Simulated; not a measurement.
## BaZrO3, pressure series

Base system: BaZrO$_{3}$ in the cubic perovskite structure (space group Pm-3m, No. 221).

```cif
data_BaO3Zr
_chemical_formula_sum 'Ba1 Zr1 O3'
_space_group_name_H-M_alt 'Pm-3m'
_space_group_IT_number 221
_space_group_name_Hall '-P 4 2 3'
_cell_length_a 4.22714
_cell_length_b 4.22714
_cell_length_c 4.22714
_cell_angle_alpha 90.000
_cell_angle_beta 90.000
_cell_angle_gamma 90.000
loop_
_atom_site_label
_atom_site_type_symbol
_atom_site_symmetry_multiplicity
_atom_site_Wyckoff_symbol
_atom_site_fract_x
_atom_site_fract_y
_atom_site_fract_z
_atom_site_occupancy
Ba1 Ba 1 a 0.00000 0.00000 0.00000 1
Zr1 Zr 1 b 0.50000 0.50000 0.50000 1
O1 O 3 c 0.00000 0.50000 0.50000 1
```

Cell and atoms are relaxed at each pressure.

The values are results of PBE (PAW, without spin-orbit coupling), earlier PAW set, not measurements.

Notes on the quantities. electron mass: degenerate bands, along [100].

```csv
case,electron mass,band gap,density
base,"0.36, 0.36, 2.8 mₑ (at Γ)",3.19 eV,6.08 g/cm³
pressure −2 GPa,"0.37, 0.37, 2.9 mₑ (at Γ)",3.15 eV,6.00 g/cm³
pressure −1 GPa,"0.36, 0.36, 2.9 mₑ (at Γ)",3.17 eV,6.04 g/cm³
pressure 3 GPa,"0.36, 0.36, 2.8 mₑ (at Γ)",3.23 eV,6.20 g/cm³
pressure 7 GPa,"0.35, 0.35, 2.7 mₑ (at Γ)",3.29 eV,6.34 g/cm³
pressure 15 GPa,"0.34, 0.34, 2.6 mₑ (at Γ)",3.38 eV,6.61 g/cm³
pressure 30 GPa,"0.32, 0.32, 2.5 mₑ (at Γ)",3.49 eV,7.03 g/cm³
pressure 50 GPa,"0.31, 0.31, 2.4 mₑ (at Γ)",3.44 eV,7.50 g/cm³
pressure 75 GPa,"0.29, 0.29, 2.3 mₑ (at Γ)",3.31 eV,8.00 g/cm³
pressure 100 GPa,"0.28, 0.28, 2.2 mₑ (at Γ)",3.14 eV,8.43 g/cm³
```

Load acts through the strain it causes; cell and atoms are relaxed under it. Effective masses come from finite differences of ±0.01 Å⁻¹. Whether these cells are dynamically stable was not tested. No other phases were tried under pressure.
